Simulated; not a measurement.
System: rutile FeF2. Method: PBE+U (unnamed code hard PAW).

Numerical settings: plane-wave cutoff 1050 eV, 8×8×12 k mesh (along the axes of the cell as run), Fermi–Dirac smearing 0.05 eV, U_eff Fe 5.3 eV, ferromagnetic start, spin-polarised with parallel moments.

Cell (relaxed at this level):

FeF$_{2}$ is taken in the tetragonal space group P4₂/mnm (No. 136), the rutile structure, Pearson symbol tP6. Lattice parameters: a = 4.8258 Å, b = 4.8258 Å, c = 3.3504 Å, α = 90.00°, β = 90.00°, γ = 90.00°. Fe on 2a sees 2 F at 2.047 Å and 4 F at 2.161 Å (octahedral). F on 4f sees 1 Fe at 2.047 Å and 2 Fe at 2.161 Å (trigonal planar). (Neighbours: up to the widest gap in distance over summed covalent radii, below 1.35, at either atom; cation-cation and far metal-metal contacts left out.)

Problem. Give the computed band gap.

Solution. 
- band gap = 3.56 eV (on the SCF k mesh)

Measured, for comparison: band gap 3.4 eV (temperature not stated, not corrected to a static lattice; as tabulated in Kim et al. (2020), doi:10.1038/s41597-020-00723-8).

Note: the magnetic order was assumed, not searched for or taken from measurement; the relaxation could not lower the start's symmetry, so the cell can be a saddle point above a distorted one; the volume lies 7 % above that of the published cell.

The computed numbers hold no vibrational or temperature effects.
